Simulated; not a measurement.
A stack in vacuum: Cu-slab (√7×√7) on MoSe2 (2×2), started at parallel, no shift (MoSe2 trigonal-prismatic (1H); layers strained to one cell); the local minimum reached from a spacing of 2.9 Å, and another start can end elsewhere.

Method: PBE+D3(BJ) (plane waves to 420 eV, PAW). No spin–orbit coupling; the runs are not spin-polarised. Its k-point mesh 6×6×1, Fermi–Dirac width 0.05 eV. A dipole correction is on.

Problem. Predict its spacing, binding and band alignment.

Solution. 
```
Quantity                                                                                                                                                                   Value
----------------------------------------------------------------------------------  --------------------------------------------------------------------------------------------
gap between facing atomic planes                                                                                                                                          2.37 Å
step of the vacuum level across the stack (top less bottom)                                                                                                             +0.70 eV
in-plane strain of Cu-slab against the same thin slab relaxed alone                                                                                                       -0.3 %
interaction energy of the frozen layers                                                                                                                             -84.5 meV/Å²
interaction energy without the D3 term at this geometry                                                                                                              -9.2 meV/Å²
work functions of the lower and upper faces                                                                                                                     4.27 and 4.97 eV
estimate of the barrier from a rigid shift of the sheet's edges                     withheld, since binding this strong or this close can mix the sheet's bands with the metal's
work function of the free Cu-slab face                                                                                                                                   4.94 eV
electron barrier by the Schottky–Mott rule, from the layers frozen as in the stack                                                                                       1.23 eV
```
